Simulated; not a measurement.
Take TiAl (space group P4/mmm, No. 123; a = 2.8243 Å, c = 4.0708 Å) as the base. Axes: x, y, z lie along a, b, c of the conventional cell.

All numbers come from PBE/PAW, no spin-orbit coupling.

For the base:

- Pressure = 0.0 GPa
- Shortest interatomic distance = 2.824 Å

One thing is altered: strain tensor (xx, yy, zz, yz, xz, xy) = (−2.86, −0.22, −3.39, +1.48, −0.28, −0.80) %; the atoms relax in the strained cell.

Task: Predict the new energy relative to the base, pressure and shortest interatomic distance.

Result: The energy increases by 37 meV/atom; the pressure (mean of the normal stresses, compression positive) goes from zero to 8.7 GPa; the shortest interatomic distance shrinks by 0.0807 Å (2.824 Å → 2.744 Å).

Without a gap, meshes like the base's 16×16×12 leave anisotropic stresses uncertain by several tenths of a GPa, and small strain energies with them. Whether these cells are dynamically stable was not tested. All final runs are without spin polarisation.
